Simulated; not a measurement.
## Formation energies phosphides, arsenides and antimonides: r2SCAN from PBE

Each is the energy of the compound less that of its elements in their usual solids (graphite, black P, α-B, solid Br, I and Hg) or diatomic gases, per atom. Values in eV/atom. Rows that turn metallic or change their spin order or moment between the two levels are left out.

All numbers come from an electronic-structure code, plane waves with PAW, the program's default PAW set, cutoff 420 eV, 500 eV for r2SCAN. The structures are at rest with PBE+D3(BJ); other levels are single points on them. Neutral cells; Fermi-Dirac smearing of at most 0.10 eV in the solids, energies taken to zero width. The lattices are those relaxed with PBE+D3(BJ), so at other levels the solids can be strained, which adds to the spread. A dispersion term (D3(BJ), or D4 for r2SCAN) was computed beside these levels and is taken off wherever the name lacks it. No zero-point or thermal terms. The runs are scalar-relativistic, without spin-orbit coupling.

| system | spin state with PBE | PBE | r2SCAN |
|---|---|---|---|
| 1. InSb (zinc blende) | solids without spin | -0.13 | -0.25 |
| 2. NbP (I4₁md) | solids without spin | -1.05 | -1.12 |
| 3. NbAs (I4₁md) | solids without spin | -0.69 | -0.80 |
| 4. GaAs (zinc blende) | solids without spin | -0.36 | -0.47 |
| 5. InP (zinc blende) | solids without spin | -0.26 | -0.40 |
| 6. InAs (zinc blende) | solids without spin | -0.25 | -0.41 |
| 7. TaAs (I4₁md) | solids without spin | -0.55 | -0.65 |
| 8. Ba2ZnP2 (Ibam) | solids without spin | -0.95 | [?] |

Task: Fit a straight line of the r2SCAN value against the PBE value to the complete rows and predict the withheld entry.

Result: With x = the PBE value and y = the r2SCAN value, the seven complete rows give Σx = -3.29, Σy = -4.10, Σx² = 2.1577, Σxy = 2.4937. The slope is b = (nΣxy − ΣxΣy)/(nΣx² − (Σx)²) = 0.927 and the intercept a = (Σy − bΣx)/n = -0.150 eV/atom. The fitted rows themselves scatter about the line by 0.02 eV/atom (root mean square; median size 0.01), most for row 6 (-0.03). For row 8, x = -0.95 gives y = -0.150 + (0.927) × (-0.95) = -1.03 eV/atom. The run itself gives -1.12 eV/atom, so the line misses by 0.09 eV/atom.
